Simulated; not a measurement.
**Cu on the 1x1 (100) surface of beta Ga2O3 (cut with top plane Ga + 2 O), one in a 1x1 cell, started at the site 'top O #2'**

Host crystal: beta Ga2O3, with a band gap (PBE, scalar-relativistic without spin-orbit coupling).

Level of theory: PBE (plane waves to 420 eV, PAW).

Model: 21-atom slab, 10.2 Å thick at the start under the adsorbate (thin: gaps and levels are the slab's own), 6x4x1 mesh, Fermi-Dirac 0.01 eV, dipole correction, 10 atoms held, the rest relaxed; held to the start's symmetry, so lower structures may exist; spin-polarised, no spin-orbit, no U, no dispersion correction. The slab shows no gap over 0.04 eV on its mesh. The starting moment vanished. At the end it is bonded to 2 Ga + O. In PBE it is, or lies within 0.03 eV of, the lowest of the starts that converged.

- adsorption energy against an atom of fcc Cu: 2.17 eV
- change of the step from the bottom to the top vacuum level, against the clean slab: -0.24 eV
- energy released by relaxation: 0.086 eV
- height of the binding atom over the mean of the host atoms within 0.3 Å of the top one: 2.094 Å
- nearest host atoms of the binding atom: O at 2.05 Å, Ga at 2.89 Å, O at 2.99 Å
- largest move of a host atom: 0.10 Å
- caution: the clean host was not checked against rearrangement in a larger or rattled cell
- cost: roughly 15 core-minutes

A negative adsorption energy means that the adsorbate is more stable on the surface than in its reference.
